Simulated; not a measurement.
**hcp Ru (1 0 0) on beta Si3N4 (1 0 0) (film strained to the substrate, started from cuts of the bulks and a machine-learned relaxation; slabs Si30N42 and Ru48, which can lie off the formulas)**

A periodic stack without vacuum, hcp Ru (1 0 0) on beta Si3N4 (1 0 0) (film strained to the substrate, started from cuts of the bulks and a machine-learned relaxation; slabs Si30N42 and Ru48, which can lie off the formulas): substrate slab Si30N42, film Ru48, surface cells [[-1, 1], [-1, -2]] and [[-3, 0], [-2, -2]], film strained by -5.4 and +1.4 %, outermost planes Si/Si and Ru/Ru as cut, which need not be the usual terminations and can put a slab off its formula.

The start was prepared with a machine-learned potential, and the result is one local minimum, with the in-plane cell held and forces under 0.04 eV/Å; the film can end far from its bulk form.

The numbers are results of PBE (plane waves to 420 eV, PAW), not measurements. No spin–orbit coupling; the runs are not spin-polarised; PBE gaps are too small against experiment. Its k-point mesh 4×3×1, Fermi–Dirac width 0.05 eV.

```
Item                                                                                        Value
--------------------------------------------------------------------------------  ---------------
interface area                                                                            67.3 Å²
period                                                                                    21.55 Å
heights between the nearest atoms of the two slabs at the two interfaces          0.63 and 0.67 Å
Ru–Si contacts across the interfaces within 1.22 times the sum of covalent radii  27, mean 2.76 Å
N–Ru contacts across the interfaces within 1.22 times the sum of covalent radii   18, mean 2.16 Å
```

```
CELL_PARAMETERS angstrom
      8.20338     0.00197     0.04403
      5.07205     8.18945    -0.46876
      0.80649    -3.17372    21.78383
ATOMIC_POSITIONS crystal
  Si 0.08730 0.61044 0.09813
  Si 0.43061 0.27621 0.09443
  Si 0.76070 0.93003 0.08997
  Si 0.72760 0.62249 0.03128
  Si 0.06617 0.31107 0.04358
  Si 0.39472 0.98014 0.03497
  Si 0.13265 0.72959 0.22182
  Si 0.46809 0.39363 0.22155
  Si 0.79845 0.05734 0.22003
  Si 0.52017 0.61354 0.14562
  Si 0.85801 0.28070 0.14932
  Si 0.18822 0.95128 0.14455
  Si 0.67223 0.83395 0.33006
  Si 0.00554 0.49728 0.32956
  Si 0.33998 0.16304 0.32797
  Si 0.87246 0.58687 0.20538
  Si 0.21193 0.25262 0.20347
  Si 0.54363 0.91711 0.20270
  N  0.02955 0.64042 0.17685
  N  0.36868 0.30591 0.17410
  N  0.70067 0.96775 0.17097
  N  0.57077 0.58006 0.06546
  N  0.92746 0.24629 0.07151
  N  0.23840 0.93266 0.06511
  N  0.95560 0.52800 0.06144
  N  0.30165 0.19532 0.06108
  N  0.63068 0.84547 0.05247
  N  0.94748 0.92105 0.26630
  N  0.28547 0.58778 0.26511
  N  0.62096 0.25165 0.26490
  N  0.60925 0.42573 0.17096
  N  0.94176 0.09093 0.17135
  N  0.27177 0.76177 0.16945
  N  0.64494 0.70197 0.18085
  N  0.97887 0.37229 0.18404
  N  0.31403 0.03709 0.18126
  N  0.99921 0.77821 0.06328
  N  0.33096 0.46369 0.06997
  N  0.66828 0.11807 0.06647
  N  0.85044 0.63861 0.28620
  N  0.18741 0.30479 0.28452
  N  0.52398 0.97001 0.28371
  Si 0.27924 0.94327 0.40337
  Si 0.61454 0.60872 0.39932
  Si 0.95391 0.27516 0.40587
  Si 0.92828 0.97345 0.34723
  Si 0.26098 0.63934 0.34547
  Si 0.59910 0.30397 0.34585
  Si 0.70937 0.95392 0.45920
  Si 0.04135 0.62012 0.45641
  Si 0.38492 0.28611 0.45330
  Si 0.07001 0.91896 0.51950
  Si 0.40851 0.58134 0.51124
  Si 0.73000 0.26571 0.51423
  N  0.20733 0.97389 0.48146
  N  0.54471 0.64450 0.47786
  N  0.90544 0.30159 0.48817
  N  0.77346 0.92033 0.37895
  N  0.10218 0.59050 0.37672
  N  0.44298 0.25005 0.37367
  N  0.15932 0.85288 0.36738
  N  0.49256 0.51998 0.36549
  N  0.82819 0.18838 0.36967
  N  0.79698 0.77074 0.48734
  N  0.14093 0.42864 0.47448
  N  0.47005 0.10546 0.48030
  N  0.83183 0.04222 0.49893
  N  0.16367 0.70229 0.49728
  N  0.51689 0.36965 0.48232
  N  0.19920 0.13027 0.37895
  N  0.52806 0.80067 0.37902
  N  0.86393 0.46480 0.38072
  Ru 0.09690 0.16843 0.55329
  Ru 0.73810 0.17478 0.60874
  Ru 0.08140 0.69411 0.59544
  Ru 0.37978 0.16613 0.57133
  Ru 0.66550 0.66718 0.54882
  Ru 0.44386 0.60430 0.61586
  Ru 0.45872 0.88103 0.65005
  Ru 0.12001 0.95709 0.62794
  Ru 0.21930 0.43635 0.64732
  Ru 0.70661 0.89561 0.58485
  Ru 0.00018 0.46086 0.55734
  Ru 0.79247 0.42648 0.64288
  Ru 0.15061 0.21299 0.67443
  Ru 0.85273 0.21426 0.71749
  Ru 0.17595 0.74543 0.70538
  Ru 0.48653 0.15332 0.67923
  Ru 0.84192 0.67226 0.66738
  Ru 0.52084 0.69415 0.73259
  Ru 0.57811 0.94314 0.75641
  Ru 0.22164 0.00637 0.75326
  Ru 0.49289 0.42931 0.70448
  Ru 0.84296 0.94791 0.67842
  Ru 0.21751 0.41878 0.76604
  Ru 0.87706 0.48303 0.74866
  Ru 0.29790 0.20623 0.84412
  Ru 0.95101 0.27350 0.82668
  Ru 0.25165 0.70119 0.81030
  Ru 0.56876 0.22564 0.78911
  Ru 0.92879 0.72864 0.78438
  Ru 0.62246 0.74022 0.84797
  Ru 0.65695 0.00164 0.87358
  Ru 0.08979 0.01098 0.88087
  Ru 0.60491 0.48012 0.80968
  Ru 0.91512 0.00279 0.79322
  Ru 0.33028 0.47188 0.88015
  Ru 0.98399 0.53502 0.86826
  Ru 0.38004 0.27583 0.95756
  Ru 0.04609 0.28604 0.93762
  Ru 0.35401 0.73798 0.92153
  Ru 0.69209 0.27136 0.90084
  Ru 0.01356 0.79555 0.90523
  Ru 0.72607 0.80412 0.95259
  Ru 0.76062 0.07788 0.97620
  Ru 0.37301 0.99883 0.92764
  Ru 0.70604 0.53366 0.92277
  Ru 0.05981 0.04452 0.00031
  Ru 0.45624 0.51055 0.99505
  Ru 0.08291 0.59350 0.97997
```
